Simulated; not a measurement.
The parent structure is GaSb in the zinc blende structure (space group F-43m, No. 216).

```xyz
2
Lattice="0.0000 3.1068 3.1068 3.1068 0.0000 3.1068 3.1068 3.1068 0.0000" Properties=species:S:1:pos:R:3 pbc="T T T"
Sb     4.6601     4.6601     4.6601
Ga     0.0000     0.0000     0.0000
```

The other end (x = 1) is ZnSb in the zinc blende structure (space group F-43m, No. 216; a hypothetical phase, not in the database extracts checked): 28.65 Å³/atom, gap zero; this end may not be an ambient phase.

All numbers come from PBE, no spin-orbit coupling.

It is then changed as follows: Zn replaces 25.0 % of the Ga, ordered in a cell of 8 atoms (starting symmetry Amm2) and fully relaxed.

Starting cell:

```
CELL_PARAMETERS angstrom
      0.00000    -3.09515    -3.09515
     -6.19031     3.09515    -3.09515
      6.19031     3.09515    -3.09515
ATOMIC_POSITIONS crystal
  Sb 0.50000 0.62500 0.37500
  Sb 0.00000 0.62500 0.87500
  Sb 0.00000 0.12500 0.37500
  Sb 0.50000 0.12500 0.87500
  Ga 0.00000 0.00000 0.00000
  Ga 0.50000 0.00000 0.50000
  Zn 0.50000 0.50000 0.00000
  Ga 0.00000 0.50000 0.50000
```

**Question.** What happens to the mean first-shell distances?

**Answer.** The mean first-shell distances is Ga–Sb 2.688 Å (end compound 2.691 Å), Zn–Sb 2.653 Å (end compound 2.650 Å).

**Question.** Estimate the effect on the mixing energy.

**Answer.** The mixing energy amounts to -0.01 eV/atom (to 0.01 eV only: unlike meshes or grids) (against an end that may be hypothetical).

Each cell is one ordered arrangement of few atoms, which overstates ordering effects compared with a random alloy. Spin-orbit coupling, missing from the scalar runs, can matter with Sb. Stability against distortions was not tested. The final runs are not spin-polarised. An odd electron count without spin: ZnGa3Sb4 and ZnSb. The zero or small gap of GaSb may open or grow at a better level of theory.
